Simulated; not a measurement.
# (BeTe)7/(HgS)2 zinc blende (111) superlattice on HgS (HgS held in this type, which need not be the stable form)

A (111) superlattice of 7 double layers of BeTe and 2 of HgS (both in the zinc blende type), in-plane lattice that of HgS; the cell holds Be7Te7Hg2S2 (HgS held in this type, which need not be the stable form).

Computed with PBE (plane waves to 420 eV, PAW). Spin–orbit coupling is left out; with elements this heavy it can move edges by tenths of an eV. Its k-point mesh 9×9×1, Fermi–Dirac width 0.01 eV.

* **period**: 29.48 Å
* **in-plane lattice vector**: 4.237 Å
* **strain of bulk BeTe held on this lattice, in plane and along the normal**: +5.79 %, then -2.05 %
* **PBE gap of the superlattice over the mesh and listed points off it**: under 0.05 eV, a closing that PBE's small gaps can cause

```
CELL_PARAMETERS angstrom
      4.23682     0.00000     0.00000
     -2.11841     3.66919     0.00000
      0.00000     0.00000    29.48323
ATOMIC_POSITIONS crystal
  Be 0.00000 0.00000 0.99656
  Te 0.00000 0.00000 0.07887
  Be 0.33333 0.66667 0.10422
  Te 0.33333 0.66667 0.18725
  Be 0.66667 0.33333 0.21288
  Te 0.66667 0.33333 0.29587
  Be 0.00000 0.00000 0.32150
  Te 0.00000 0.00000 0.40449
  Be 0.33333 0.66667 0.43012
  Te 0.33333 0.66667 0.51312
  Be 0.66667 0.33333 0.53875
  Te 0.66667 0.33333 0.62184
  Be 0.00000 0.00000 0.64719
  Te 0.00000 0.00000 0.72957
  Hg 0.33333 0.66667 0.77525
  S  0.33333 0.66667 0.86078
  Hg 0.66667 0.33333 0.89146
  S  0.66667 0.33333 0.97939
```
